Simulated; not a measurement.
Starting structure for Cu on the 1x1 (10-10) surface of wurtzite AlN (cut with top plane Al + N), one in a 2x1 cell, started at the site 'hollow Al'.

Host crystal: wurtzite AlN, with a band gap (PBE, scalar-relativistic without spin-orbit coupling).

```
CELL_PARAMETERS angstrom
      6.26051     0.00000     0.00000
      0.00000     5.01816     0.00000
      0.00000     0.00000    28.50000
ATOMIC_POSITIONS crystal
  Al 0.25000 0.02241 0.35083
  Al 0.75000 0.02241 0.35083
  N  0.25000 0.37314 0.34316
  N  0.75000 0.37314 0.34316
  Al 0.00000 0.48987 0.37024
  Al 0.50000 0.48987 0.37024
  N  0.00000 0.87145 0.37292
  N  0.50000 0.87145 0.37292
  Al 0.00000 0.99850 0.43815
  Al 0.50000 0.99850 0.43815
  N  0.00000 0.37756 0.43675
  N  0.50000 0.37756 0.43675
  Al 0.25000 0.49439 0.46754
  Al 0.75000 0.49439 0.46754
  N  0.25000 0.87668 0.46832
  N  0.75000 0.87668 0.46832
  Al 0.25000 0.99439 0.53246
  Al 0.75000 0.99439 0.53246
  N  0.25000 0.37668 0.53168
  N  0.75000 0.37668 0.53168
  Al 0.00000 0.49850 0.56185
  Al 0.50000 0.49850 0.56185
  N  0.00000 0.87756 0.56325
  N  0.50000 0.87756 0.56325
  Al 0.00000 0.98987 0.62976
  Al 0.50000 0.98987 0.62976
  N  0.00000 0.37145 0.62708
  N  0.50000 0.37145 0.62708
  Al 0.25000 0.52241 0.64917
  Al 0.75000 0.52241 0.64917
  N  0.25000 0.87314 0.65684
  N  0.75000 0.87314 0.65684
  Cu 0.12500 0.12230 0.71368
```

Method: PBE (plane waves to 420 eV, PAW).

Set-up: 33 atoms, 8.9 Å thick at the start under the adsorbate (thin: gaps and levels are the slab's own); mesh 3x4x1; 0.01 eV smearing; dipole correction on; 16 atoms held, the rest relaxed; no symmetry held; spin-polarised, no spin-orbit, no U, no dispersion correction. Held atoms (counted from 1): 1, 2, 3, 4, 5, 6, 7, 8, 9, 10, 11, 12, 13, 14, 15, 16.

Task: Which atoms move most when this structure relaxes, how far, and what energy is gained?

Result: the energy falls by 0.78 eV. The run ends with a moment of 1.0 μB a cell. At the end it is bonded to 3 Al + N. In PBE it is, or lies within 0.03 eV of, the lowest of the starts that converged. Moves over a fifth of the largest (Å, atoms counted from 1):

| atom | Δx | Δy | Δz |
|---|---|---|---|
| Cu33 | 0.78 | -0.09 | -0.08 |
| Al29 | 0.00 | -0.13 | 0.27 |

Path of the relaxation:

| step | E − E_final (eV) |
|---|---|
| 1 | 0.780 |
| 2 | 0.339 |
| 3 | 0.086 |
| 4 | 0.029 |
| 5 | 0.002 |
| 6 | 0.000 |
| 7 | 0.000 |
